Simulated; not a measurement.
Some atoms of an NVE trajectory of MoTe2 (2H layers), cell Te48Mo24, with the crystal as the starting point [in the run: it stayed crystalline; mean temperature 287 K (target 300 K); density 7.83 g/cm³]; time step 3.0 fs, velocity Verlet. These are PBE + D3(BJ), large-core Te (plane waves, PAW) values and carry that method's errors. On the run's last frame a denser k-mesh moved the forces by 0.068 eV/Å rms, the static pressure by -0.33 GPa and the free energy by -17 meV/atom, which is about how far such values are converged.

```
atom  mass (u)                  x y z (Å)                      v (Å/fs)                F (eV/Å)
----  --------  -------------------------  ----------------------------  ----------------------
Te8    127.600    1.79049 0.86251 1.67933  0.002040 -0.001943 -0.000324   0.1674 -0.3148 0.4197
Mo14    95.950   -0.07162 8.00861 3.45991  -0.001596 0.000335 -0.000533    0.5889 0.0892 0.0546
Mo15    95.950  3.54632 10.19405 10.38559  -0.002367 -0.000959 0.002622   -0.0251 0.5560 0.3728
Mo16    95.950   1.65806 10.96942 3.56374   0.000395 -0.000802 0.000094   0.2356 0.6324 -1.0650
Mo37    95.950   5.45924 7.04545 10.48818    0.000028 0.000132 0.000148   -1.3191 0.9018 0.6502
Te48   127.600   3.40642 10.05260 1.71228   0.001419 0.000343 -0.000513   0.2190 -0.2632 0.1130
Mo50    95.950    6.99117 1.86413 3.50027   0.001390 -0.001484 0.002771  -0.0802 0.1438 -1.0919
Mo51    95.950  10.64150 4.00984 10.43192  -0.002662 0.002183 -0.000881   -0.3004 0.5984 0.8439
```

**Question.** Give their positions one step later.

**Answer.** x' = x + vΔt + FΔt²/(2m), with 1 eV/(Å·u) = 0.0096485 Å/fs².
| atom | x' y' z' (Å) |
|---|---|
| Te8 | 1.79667 0.85657 1.67850 |
| Mo14 | -0.07614 8.00966 3.45834 |
| Mo15 | 3.53921 10.19143 10.39362 |
| Mo16 | 1.65935 10.96730 3.56354 |
| Mo37 | 5.45873 7.04626 10.48891 |
| Te48 | 3.41075 10.05354 1.71078 |
| Mo50 | 6.99530 1.85975 3.50809 |
| Mo51 | 10.63338 4.01666 10.42966 |
